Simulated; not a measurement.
Structure of amorphous Si24O50 on wurtzite AlN (0001) (periodic cell): Atoms 1 to 144 are the crystal's; the lateral cell is the crystal's, and c was relaxed.

```xyz
218
Lattice="9.3908 0.0000 0.0000 0.0000 10.8435 0.0000 0.0000 0.0000 26.1350" Properties=species:S:1:pos:R:3 pbc="T T T"
Al     0.0054     1.7976     0.8553
Al     1.6335     4.5025     0.8900
Al     0.0299     7.2477     0.7374
Al     1.6678     9.9845     0.7821
Al     3.1917     1.8325     0.8118
Al     4.6586     4.5309     0.8193
Al     3.1908     7.2216     0.7694
Al     4.7455     9.9474     0.7462
Al     6.2304     1.7765     0.8167
Al     7.7721     4.5500     0.8719
Al     6.2148     7.2456     0.7877
Al     7.8877     9.9159     0.6737
Al     1.5746     0.9033     3.3419
Al     9.3888     3.6219     3.3471
Al     1.5617     6.3422     3.3302
Al     0.0235     9.0489     3.2948
Al     4.7121     0.9024     3.2526
Al     3.1379     3.6075     3.2714
Al     4.7077     6.3166     3.2599
Al     3.1453     9.0290     3.2162
Al     7.8495     0.8931     3.3164
Al     6.2738     3.6094     3.3534
Al     7.8412     6.3440     3.3236
Al     6.3091     9.0387     3.2021
Al     0.0056     1.7979     5.8258
Al     1.5763     4.5173     5.8081
Al     0.0032     7.2334     5.8292
Al     1.5795     9.9259     5.7981
Al     3.1478     1.8083     5.7854
Al     4.6951     4.5249     5.7860
Al     3.1388     7.2366     5.7881
Al     4.7080     9.9347     5.7428
Al     6.2693     1.7953     5.8091
Al     7.8337     4.5235     5.8324
Al     6.2614     7.2397     5.7770
Al     7.8314     9.9276     5.7982
Al     1.5811     0.8893     8.2923
Al     0.0065     3.6085     8.3089
Al     1.5541     6.3246     8.3119
Al     9.3841     9.0332     8.3130
Al     4.6985     0.8903     8.2898
Al     3.1466     3.6068     8.2987
Al     4.6951     6.3150     8.3016
Al     3.1303     9.0343     8.2994
Al     7.8351     0.8866     8.3102
Al     6.2531     3.6125     8.2930
Al     7.8098     6.3379     8.3179
Al     6.2544     9.0382     8.2978
Al     0.0389     1.7788    10.7861
Al     1.5926     4.4955    10.7760
Al     9.3422     7.2419    10.8392
Al     1.5203     9.9240    10.8219
Al     3.1357     1.7916    10.8098
Al     4.7058     4.4974    10.8576
Al     3.1159     7.2130    10.7742
Al     4.6806     9.9422    10.8066
Al     6.2806     1.8048    10.7689
Al     7.8110     4.5187    10.7681
Al     6.2157     7.2574    10.8300
Al     7.8186     9.9240    10.8480
Al     1.6325     0.8292    13.3798
Al     0.0297     3.6152    13.1116
Al     1.5007     6.2930    13.1372
Al     9.3132     9.0092    13.5287
Al     4.7403     0.9406    13.2535
Al     3.1505     3.5456    13.3882
Al     4.6594     6.3160    13.3518
Al     3.0573     9.0076    13.1666
Al     7.8825     0.9120    13.2479
Al     6.3229     3.5738    13.3531
Al     7.6952     6.3121    13.2832
Al     6.2131     9.1160    13.4033
N      1.5546     0.9940     0.1305
N      9.3709     3.6416     0.4128
N      1.5476     6.2538     0.1470
N      0.1859     9.0328    26.0355
N      4.7062     0.9039     0.3869
N      3.1279     3.6097     0.4488
N      4.7155     6.2968     0.3766
N      3.1709     9.0288     0.4620
N      7.8534     0.9256     0.1102
N      6.2815     3.6056     0.1782
N      7.8273     6.3157     0.1365
N      6.3281     9.0339     0.4390
N      0.0120     1.8140     2.7304
N      1.5377     4.5432     2.7820
N      0.0066     7.2525     2.6403
N      1.5478     9.9742     2.6873
N      3.1100     1.7852     2.7571
N      4.7365     4.4884     2.7641
N      3.1064     7.1951     2.7260
N      4.7273     9.9370     2.7601
N      6.3201     1.8235     2.7237
N      7.8258     4.5347     2.7463
N      6.3019     7.2071     2.7321
N      7.9138     9.9673     2.6294
N      1.5651     0.8964     5.2419
N      9.3901     3.6065     5.2486
N      1.5549     6.3321     5.2390
N      0.0094     9.0262     5.2039
N      4.7137     0.9121     5.1994
N      3.1308     3.6166     5.2132
N      4.6996     6.3306     5.2055
N      3.1289     9.0343     5.1797
N      7.8409     0.8925     5.2220
N      6.2797     3.6104     5.2544
N      7.8460     6.3251     5.2296
N      6.2912     9.0384     5.1696
N      0.0066     1.8009     7.7347
N      1.5714     4.5161     7.7354
N      9.3829     7.2276     7.7369
N      1.5616     9.9249     7.7150
N      3.1391     1.8035     7.7089
N      4.6966     4.5180     7.7056
N      3.1246     7.2232     7.7289
N      4.6922     9.9306     7.6900
N      6.2724     1.7971     7.7273
N      7.8315     4.5244     7.7461
N      6.2526     7.2314     7.7103
N      7.8266     9.9308     7.7113
N      1.5872     0.8747    10.2035
N      0.0096     3.6045    10.2317
N      1.5269     6.3194    10.2521
N      9.3658     9.0224    10.2225
N      4.7009     0.8959    10.2089
N      3.1518     3.6027    10.2225
N      4.6811     6.3027    10.2352
N      3.1093     9.0284    10.2341
N      7.8513     0.8824    10.2240
N      6.2512     3.6156    10.2022
N      7.7886     6.3430    10.2405
N      6.2461     9.0485    10.2194
N      0.1059     1.7944    12.6973
N      1.6187     4.4948    12.7147
N      9.3133     7.2140    12.8021
N      1.4718     9.8845    12.7441
N      3.1392     1.7905    12.7184
N      4.7188     4.4849    12.8313
N      3.0739     7.1940    12.6964
N      4.6221     9.9444    12.7289
N      6.3170     1.8078    12.6465
N      7.8372     4.5177    12.6614
N      6.1656     7.2987    12.7447
N      7.8226     9.9277    12.7719
Si     3.4471     4.9207    20.7227
Si     5.4725    10.7898    15.9284
Si     1.4823     1.0401    24.4984
Si     8.0155     2.6756    15.5841
Si     2.9349     7.1198    15.6740
Si     8.7198     8.7055    16.8791
Si     5.5220     4.4626    18.4024
Si     1.4652     3.6179    18.7053
Si     7.1765    10.8289    18.4253
Si     5.7939     9.0071    20.6156
Si     7.8015     0.9866    24.4806
Si     7.2848     6.2762    16.5466
Si     6.2117     3.6069    24.5626
Si     2.6176    10.1552    16.0588
Si     3.1631     3.6290    23.5034
Si     3.7329     7.8458    20.5507
Si     1.8706     8.3077    18.1281
Si     1.4615     6.1899    24.5309
Si     0.5697     5.0318    16.0152
Si     7.5959     9.0013    23.1928
Si     3.0573     3.3125    16.7525
Si     0.9611     9.0121    24.3521
Si     8.0546     2.6786    18.6987
Si     7.7755     6.2371    24.5132
O      6.2956     0.5890    17.2005
O      7.3571     7.8179    17.0125
O      9.2366     8.8724    15.3420
O      4.6619     3.6160    24.0966
O      7.8525     1.2007    19.2937
O      2.4500     8.2889    19.6320
O      9.3068     3.6239    25.1452
O      7.1557    10.4203    23.9014
O      8.2015     1.2234    14.9661
O      2.9308     3.3542    15.1841
O      4.3017     9.1712    21.3902
O      2.8522     7.2682    17.2737
O      1.9072    10.3378    24.1011
O      6.7229     3.5309    18.9634
O      6.1761     9.5792    15.1142
O      0.0248     3.3364    19.3425
O      6.8956     4.9740    23.9678
O      7.0167     8.9242    21.6709
O      2.3123     2.3982    17.9552
O      0.0163     3.7900    15.0328
O      2.4043     2.2004    23.7978
O      5.2318     7.6416    19.8317
O      1.5143     6.1642    15.1570
O      6.8761     2.2289    23.9657
O      2.7384     8.6859    15.0542
O      6.7176     3.4574    15.1001
O      7.2349     6.1661    14.9597
O      2.1874     4.6043    19.7222
O      2.3444     4.9825    23.9125
O      4.7593     4.8700    19.7700
O      6.2060    10.0655    19.4726
O      8.4153    10.0390    17.7595
O      1.8115     9.7842    17.4181
O      0.3544     7.8208    17.8820
O      9.3099     6.1169    23.9649
O      9.3319     1.1581    23.9318
O      8.7485     5.5328    16.9243
O      1.6725     4.4967    17.1718
O      8.4395     2.6807    17.1296
O      1.9321     7.7083    24.0870
O      6.1362     5.6350    17.4894
O      4.2160     6.3987    15.0955
O      3.3052     6.4500    21.2940
O      9.2228     8.9993    23.1664
O      3.3867     3.7900    21.8719
O      4.9557     1.1340    14.9763
O      2.0043     0.4344    15.1125
O      7.1057     7.6316    23.9488
O      4.1087    10.2306    16.6578
O      4.4639     3.7113    17.3940
```

Computed with PBE, scalar-relativistic without spin-orbit coupling (plane waves to 420 eV, PAW).

The film was packed at random, melted and quenched on the CHGNet potential while the crystal's atoms were held, annealed with the faces free, and all was then relaxed with DFT. O and N atoms were pushed apart under 1.9 Å during the dynamics, to hinder bonds among them. The hot cell started wider than the set density and was brought back towards it in steps. It is the lowest in DFT energy of 8 quenches. It is a model cell: composition and starting density were chosen by hand. No dispersion term was used.

Bonds are counted up to Al-Al 2.66 Å, Al-N 2.18 Å, Al-Si 2.55 Å, Al-O 2.24 Å, N-N 1.70 Å, N-Si 2.18 Å, N-O 1.64 Å, Si-Si 2.60 Å, Si-O 2.04 Å, O-O 1.58 Å. Two cations that share two anions don't count as bonded, nor two that share one unless they lie closer than Al-Al 2.59 Å, Al-Si 2.48 Å, Si-Si 2.38 Å.

Q: Which bonds join crystal and film, and how many per nm² of interface (two interfaces a cell)?

A: Al-O: 12 (5.9 per nm²), N-Si: 6 (2.9 per nm²), N-O: 1 (0.5 per nm²).

Q: Give the coordination and bond lengths of the film's atoms.

A: 
- Mean coordination of Si by anions = 4.00 (24 with 4)
- Mean coordination of O = 2.06 (1 with 1, 45 with 2, 4 with 3)
- Mean Si-O bond = 1.643 Å (spread 0.051 Å, 90 counted)
- Bond angle at Si = mean 109.3°, spread 7.1°
- Bond angle at O = mean 133.1°, spread 19.4°

Q: How many Si atoms have 0, 1, 2, 3 and 4 or more oxygen neighbours?

A: 3: 6, 4: 18.
